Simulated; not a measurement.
A self-consistent single point of BaAl2Ga2 (I4/mmm, 5 atoms in the cell) with the unnamed code.

Computed with LDA (PW92), PAW files made with PBE (plane waves; the unnamed code).

```yaml
crystal:
  lattice:
    - [-2.25718, 2.25718, 5.57623]
    - [2.25718, -2.25718, 5.57623]
    - [2.25718, 2.25718, -5.57623]
  atoms:
    - { symbol: Ba, position: [0.00000, 0.00000, 0.00000] }
    - { symbol: Al, position: [0.75000, 0.25000, 0.50000] }
    - { symbol: Al, position: [0.25000, 0.75000, 0.50000] }
    - { symbol: Ga, position: [0.37971, 0.37971, 0.00000] }
    - { symbol: Ga, position: [0.62029, 0.62029, 0.00000] }
```

Reference input (self-consistent single point, DFT, PBEsol, plane waves, PAW files made with PBE): basis.ecutwfc = 30.9 Ry; kpoints.mp_grid.grid = 7 7 7; hamiltonian.xc = pbesol; hamiltonian.pseudopotentials = {kind: paw} (the program's default PAW files); scf.occupations.method = gaussian; scf.occupations.width = 0.0073 Ry. This run's input differs from it in these lines:

Unnamed-code input:
```diff
@@ -16,3 +16,3 @@
 hamiltonian:
-  xc: pbesol
+  xc: lda
   pseudopotentials: { paw: { folder: ./paw }, kind: paw }
```

The program printed (abridged):

```
SCF iter   1: F=—  HF=-14222.445853 eV  |F-HF|=—  |Δ(HF+E_count)|=         —  Δρ=3.72e-2  dr2=2.66e0  ethr=3.10e-3  ⟨swp⟩=8.3  Hψ=5894  notcnv=0
all-band conjugate gradients solve this SCF's bands
preconditioner: auto → Kerker (q_TF=auto, 2.311 Å⁻¹)
SCF iter   2: F=—  HF=-14221.754148 eV  |F-HF|=—  |Δ(HF+E_count)|=   6.92e-1  Δρ=1.86e-2  dr2=7.20e-1  ethr=3.10e-3  ⟨swp⟩=3.0  Hψ=2476  notcnv=0  defer=20
   [... lines left out ...]
SCF iter   6: F=—  HF=-14221.520804 eV  |F-HF|=—  |Δ(HF+E_count)|=   1.62e-5  Δρ=2.70e-4  dr2=6.42e-5  ethr=1.39e-6  ⟨swp⟩=2.0  Hψ=1816  notcnv=0  defer=18
SCF iter   7: F=—  HF=-14221.520788 eV  |F-HF|=—  |Δ(HF+E_count)|=   1.66e-5  Δρ=2.85e-5  dr2=1.35e-6  ethr=1.53e-7  ⟨swp⟩=3.0  Hψ=1875  notcnv=0  defer=18
SCF iter   8: F=—  HF=-14221.520788 eV  |F-HF|=—  |Δ(HF+E_count)|=   2.33e-7  Δρ=8.64e-6  dr2=1.08e-7  ethr=3.22e-9  ⟨swp⟩=2.0  Hψ=1821  notcnv=0  defer=18
SCF iter   9: F=-14221.520788 eV  HF=-14221.520788 eV  |F-HF|=1.33e-9  |Δ(HF+E_count)|=   3.41e-8  Δρ=1.13e-6  dr2=2.57e-9  ethr=2.38e-10  ⟨swp⟩=8.1  Hψ=4586  notcnv=0
SCF 1 converged in 9 iterations: F = -14221.520788 eV  dr2 = 2.57e-9
Free energy (F): -14221.520788 eV
Internal energy: -14221.513465 eV  (E = F + TS)
E sigma→0 (E₀):  -14221.517126 eV
Entropy (-TS):   -0.007322 eV (-1.464 meV/atom)
Fermi energy:    8.556713 eV
--- Forces (eV/Å), atoms counted from 1 ---
  atom   1  Ba     0.00000000     0.00000000     0.00000000
  atom   2  Al     0.00000000     0.00000000     0.00000000
  atom   3  Al     0.00000000     0.00000000     0.00000000
  atom   4  Ga     0.00000000    -0.00000000     0.05286867
  atom   5  Ga    -0.00000000    -0.00000000    -0.05286867
--- Stress (GPa, compression-positive) ---
       -3.870345      -0.000000       0.000000
       -0.000000      -3.870345      -0.000000
        0.000000       0.000000      -3.690803
  P = ⅓ Tr σ = -3.8105 GPa (-38.105 kbar)
  The stress holds the Pulay correction. Without it, at fixed plane waves, as pw.x and ABINIT print it: P = -3.8313 GPa
```

The run converged in 9 iterations. Against the reference run the pressure goes from -2.13 to -3.81 GPa and the largest force goes from 0.101 to 0.053 eV/Å.

The starting cell comes from a database of computed structures (which also holds hypothetical and non-ambient phases and stackings), without a prior relaxation at this level. Its lattice was rescaled by a random factor within 2.5 % of one. With a pressure of about -4 GPa the cell is away from its equilibrium volume at this level. The unnamed code's pressure includes its estimate of the finite-basis (Pulay) stress.
